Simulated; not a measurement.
Consider Os in the hcp (Mg type) structure (space group P6_3/mmc, No. 194; a = 2.754 Å, c = 4.347 Å; relaxed with 0.1 eV smearing). Axes: x lies along a and z along c of the hexagonal cell.

(Cell as relaxed with PBE.)

Levels (PAW): PBE (420 eV, scalar-relativistic without spin-orbit coupling); r2SCAN (500 eV, no spin-orbit coupling).

Each level relaxes its own structure.

```tsv
base	PBE	r2SCAN
volume per atom	14.28 Å³	14.02 Å³
lattice parameter a	2.754 Å	2.738 Å
band gap	zero	zero
```

It is then changed as follows: uniaxial stress, 2 GPa tension along z, with the cell and atoms free to relax against it.

| quantity | PBE | r2SCAN |
|---|---|---|
| secant Young's modulus along z | 710 GPa | 760 GPa |
| volume per atom | 14.30 Å³ | 14.04 Å³ |

PBE's secant Young's modulus along z lies below r2SCAN's; PBE's volume per atom lies 0.265 Å³ above r2SCAN's (1.9 %). Neither level is exact; r2SCAN is the comparison here, not a measurement.

Load acts through the strain it causes; cell and atoms are relaxed under it. Stability under load was not tested beyond the relaxation. The final runs are not spin-polarised.
